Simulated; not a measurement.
Input:

```yaml
crystal:
  lattice:
    - [0.00000, 3.04385, 3.04385]
    - [3.04385, 0.00000, 3.04385]
    - [3.04385, 3.04385, 0.00000]
  atoms:
    - { symbol: In, position: [0.75000, 0.75000, 0.75000] }
    - { symbol: As, position: [0.00000, 0.00000, 0.00000] }
```

Level of theory: PBEsol with spin-orbit coupling, rigid bands (plane waves, PAW). Condition of this run: spin-orbit coupling switched on. Geometry: cell and atoms relaxed with PBEsol.

**Question.** Is this a good metal at this level?

**Answer.** No gap shows at this level, but r2SCAN opens one on the same cell, so the missing gap may be the functional's error (that test had no spin-orbit coupling). N(E_F) = 0.0044 states/eV a cell at 300 K and the Drude plasma energy along the best axis is 0.172 eV, against 9 to 13 eV for Cu, Ag and Al at such levels.
